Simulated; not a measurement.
## InAs, thickness series

Start from InAs in the zinc blende structure (space group F-43m, No. 216).

```yaml
crystal:
  lattice:
    - [0.00000, 3.09316, 3.09316]
    - [3.09316, 0.00000, 3.09316]
    - [3.09316, 3.09316, 0.00000]
  atoms:
    - { symbol: As, position: [0.75000, 0.75000, 0.75000] }
    - { symbol: In, position: [0.00000, 0.00000, 0.00000] }
```

Cartesian axes are those of the cell as printed.

Free-standing slabs (2 atom(s) a layer) normal to [110] with 15 Å of vacuum; in-plane cell held at bulk.

Level of theory: DFT with PBE, PAW potentials and a 420 eV plane-wave cutoff, spin-orbit coupling left out.

Only one of these has no band gap. Which?
A. 3 layers
B. 5 layers
C. 1 layer
D. 7 layers
E. 4 layers

C, 1 layer. Computed: 1 layer: zero; 7 layers: 0.39 eV; 4 layers: 0.79 eV; 3 layers: 0.55 eV; 5 layers: 0.58 eV

Stability against distortions was not tested. The final runs are not spin-polarised. A zero or small gap of InAs can be the functional's error rather than a property of the material.
